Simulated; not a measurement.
For rock-salt CdSe (model structure) (like a known high-pressure phase), LDA (PAW) gives:

| Property | Result |
|---|---|
| equilibrium lattice constant a | 5.564 Å |
| formation enthalpy | -0.466 eV/atom |

Problem. What does rVV10 (plane waves, PAW) give for the same quantities?

Solution. 
- lattice constant a: 5.772 Å (grows by 3.7 %)
- formation enthalpy: -0.483 eV/atom (moves by -0.017 eV/atom)

Changes are worked out from the printed values.

Unless a cell is named, each level is at its own relaxed cell (LDA 21.53, rVV10 24.03 Å³/atom).

The program's density-functional and Hartree–Fock values are scalar-relativistic unless marked +SOC, with PAW data made under PBE.

A model structure was made by putting elements into a prototype or built by hand; it is no filed structure, need not be a known phase, and can be a saddle point held by its symmetry.
